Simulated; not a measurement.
System: cubic perovskite KMgF₃. Method: LDA (plane waves, PAW).

Run with plane-wave cutoff 520 eV, 6×6×6 k mesh, perturbation theory, scalar-relativistic PAW data made under PBE.

Computed at the level's own relaxed cell.

Harmonic phonon frequencies (cm⁻¹; i marks an imaginary mode; at Γ without the LO shift):

```csv
q point,frequencies
Γ,0 0 0 156 156 156 186 186 186 286 286 286 513 513 513
X,126 126 131 131 178 197 206 206 237 265 265 472 472 511 511
M,87 126 142 142 207 207 208 208 220 300 385 432 432 504 509
R,82 82 82 148 148 148 280 280 280 384 384 415 415 415 528
```

No imaginary mode appears at these points.

Note: the relaxation kept the cubic symmetry. The real modes at Γ, X, M and R show no instability towards a distortion at these points.

The program is a first-principles code.
